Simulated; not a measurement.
Start of a relaxation of (BP)12/(AlN)6 zinc blende (111) superlattice on SiC (AlN held in this type, which need not be the stable form):

```
CELL_PARAMETERS angstrom
      3.09703     0.00000     0.00000
     -1.54851     2.68210     0.00000
      0.00000     0.00000    47.63666
ATOMIC_POSITIONS crystal
  B  0.00000 0.00000 0.00000
  P  0.00000 0.00000 0.04244
  B  0.33333 0.66667 0.05659
  P  0.33333 0.66667 0.09902
  B  0.66666 0.33333 0.11317
  P  0.66666 0.33333 0.15561
  B  0.00000 0.00000 0.16976
  P  0.00000 0.00000 0.21220
  B  0.33333 0.66667 0.22634
  P  0.33333 0.66667 0.26878
  B  0.66666 0.33333 0.28293
  P  0.66666 0.33333 0.32537
  B  0.00000 0.00000 0.33951
  P  0.00000 0.00000 0.38195
  B  0.33333 0.66667 0.39610
  P  0.33333 0.66667 0.43854
  B  0.66666 0.33333 0.45269
  P  0.66666 0.33333 0.49512
  B  0.00000 0.00000 0.50927
  P  0.00000 0.00000 0.55171
  B  0.33333 0.66667 0.56586
  P  0.33333 0.66667 0.60830
  B  0.66666 0.33333 0.62244
  P  0.66666 0.33333 0.66488
  Al 0.00000 0.00000 0.67864
  N  0.00000 0.00000 0.71876
  Al 0.33333 0.66667 0.73214
  N  0.33333 0.66667 0.77226
  Al 0.66666 0.33333 0.78563
  N  0.66666 0.33333 0.82575
  Al 0.00000 0.00000 0.83913
  N  0.00000 0.00000 0.87925
  Al 0.33333 0.66667 0.89262
  N  0.33333 0.66667 0.93274
  Al 0.66666 0.33333 0.94612
  N  0.66666 0.33333 0.98624
```

Calculation: PBE (plane waves to 420 eV, PAW). Scalar-relativistic, without spin–orbit coupling. Its k-point mesh 9×9×1, Fermi–Dirac width 0.01 eV.

Held fixed: cell quantities a, b, angles; free forces relaxed under 0.02 eV/Å.

What does it relax into, and how much energy is released?

The energy falls by 3.924 eV, and the end has space group P3m1, which the start had and the run cannot lower.

```
CELL_PARAMETERS angstrom
      3.09703     0.00000     0.00000
     -1.54851     2.68210     0.00000
      0.00000     0.00000    47.52615
ATOMIC_POSITIONS crystal
  B  0.00000 0.00000 0.00273
  P  0.00000 0.00000 0.04381
  B  0.33333 0.66667 0.05809
  P  0.33333 0.66667 0.09939
  B  0.66667 0.33333 0.11378
  P  0.66667 0.33333 0.15507
  B  0.00000 0.00000 0.16947
  P  0.00000 0.00000 0.21075
  B  0.33333 0.66667 0.22515
  P  0.33333 0.66667 0.26643
  B  0.66667 0.33333 0.28084
  P  0.66667 0.33333 0.32212
  B  0.00000 0.00000 0.33652
  P  0.00000 0.00000 0.37780
  B  0.33333 0.66667 0.39220
  P  0.33333 0.66667 0.43348
  B  0.66667 0.33333 0.44789
  P  0.66667 0.33333 0.48917
  B  0.00000 0.00000 0.50357
  P  0.00000 0.00000 0.54488
  B  0.33333 0.66667 0.55928
  P  0.33333 0.66667 0.60066
  B  0.66667 0.33333 0.61489
  P  0.66667 0.33333 0.65616
  Al 0.00000 0.00000 0.68530
  N  0.00000 0.00000 0.72487
  Al 0.33333 0.66667 0.73827
  N  0.33333 0.66667 0.77819
  Al 0.66667 0.33333 0.79176
  N  0.66667 0.33333 0.83181
  Al 0.00000 0.00000 0.84530
  N  0.00000 0.00000 0.88540
  Al 0.33333 0.66667 0.89888
  N  0.33333 0.66667 0.93902
  Al 0.66667 0.33333 0.95233
  N  0.66667 0.33333 0.99263
```
